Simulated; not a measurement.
Fluorite HgF2

Level of theory: PBE0 (PAW).

Settings: plane-wave cutoff 500 eV, 6×6×6 k mesh, gaussian smearing 0.02 eV, scalar-relativistic PAW data made under PBE.

Cell: relaxed with r²SCAN: a = b = c = 5.5473 Å, α = β = γ = 90.00°.

```yaml
band_gap: 3.64 eV (on the SCF k mesh)
```

Note: cell and atoms aren't relaxed at this level (pressure 0.8 GPa).

Spin–orbit coupling is not included.

Static lattice: no zero-point or thermal effects.
